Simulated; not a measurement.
A structure of Te (trigonal selenium type start, 24-atom cell) off equilibrium:

```yaml
crystal:
  lattice:
    - [0.00000, -7.96977, -5.90006]
    - [0.00000, 7.96977, -5.90006]
    - [9.20270, 0.00000, 5.90006]
  atoms:
    - { symbol: Te, position: [0.77251, 0.27251, 0.37835] }
    - { symbol: Te, position: [0.39751, 0.39751, 0.12835] }
    - { symbol: Te, position: [0.89751, 0.89751, 0.12835] }
    - { symbol: Te, position: [0.52251, 0.02251, 0.87835] }
    - { symbol: Te, position: [0.64751, 0.64751, 0.62835] }
    - { symbol: Te, position: [0.14751, 0.14751, 0.62835] }
    - { symbol: Te, position: [0.27251, 0.77251, 0.37835] }
    - { symbol: Te, position: [0.02251, 0.52251, 0.87835] }
    - { symbol: Te, position: [0.44540, 0.07375, 0.18582] }
    - { symbol: Te, position: [0.07040, 0.19875, 0.93583] }
    - { symbol: Te, position: [0.57040, 0.69875, 0.93583] }
    - { symbol: Te, position: [0.19540, 0.82375, 0.68582] }
    - { symbol: Te, position: [0.32040, 0.44875, 0.43583] }
    - { symbol: Te, position: [0.82040, 0.94875, 0.43583] }
    - { symbol: Te, position: [0.94540, 0.57375, 0.18582] }
    - { symbol: Te, position: [0.69540, 0.32375, 0.68582] }
    - { symbol: Te, position: [0.78209, 0.65374, 0.43583] }
    - { symbol: Te, position: [0.40709, 0.77874, 0.18582] }
    - { symbol: Te, position: [0.90709, 0.27874, 0.18582] }
    - { symbol: Te, position: [0.53209, 0.40374, 0.93583] }
    - { symbol: Te, position: [0.65709, 0.02874, 0.68582] }
    - { symbol: Te, position: [0.15709, 0.52874, 0.68582] }
    - { symbol: Te, position: [0.28209, 0.15374, 0.43583] }
    - { symbol: Te, position: [0.03209, 0.90374, 0.93583] }
```

The numbers are results of PBE+D3(BJ) (plane waves to 420 eV, PAW), not measurements. No spin–orbit coupling. Its k-point mesh 3×3×3, Fermi–Dirac width 0.01 eV.

What forces act on the atoms (eV/Å, in the order given), and what is the pressure?


```
atom      Fx      Fy      Fz
----  ------  ------  ------
Te1    0.207   0.000   0.000
Te2    0.207   0.000   0.000
Te3    0.207   0.000   0.000
Te4    0.207   0.000   0.000
Te5    0.207   0.000   0.000
Te6    0.207   0.000   0.000
Te7    0.207   0.000   0.000
Te8    0.207   0.000   0.000
Te9   -0.103   0.186  -0.006
Te10  -0.103   0.186  -0.006
Te11  -0.103   0.186  -0.006
Te12  -0.103   0.186  -0.006
Te13  -0.103   0.186  -0.006
Te14  -0.103   0.186  -0.006
Te15  -0.103   0.186  -0.006
Te16  -0.103   0.186  -0.006
Te17  -0.103  -0.186   0.006
Te18  -0.103  -0.186   0.006
Te19  -0.103  -0.186   0.006
Te20  -0.103  -0.186   0.006
Te21  -0.103  -0.186   0.006
Te22  -0.103  -0.186   0.006
Te23  -0.103  -0.186   0.006
Te24  -0.103  -0.186   0.006
```

Pressure: -1.41 GPa.

The structure has a threefold screw axis along z, which the coarse k-point mesh of this cell doesn't keep. By the crystal's symmetry, all Fz would be zero and the forces on all atoms equally large, so the small departures from that are artefacts of the mesh.
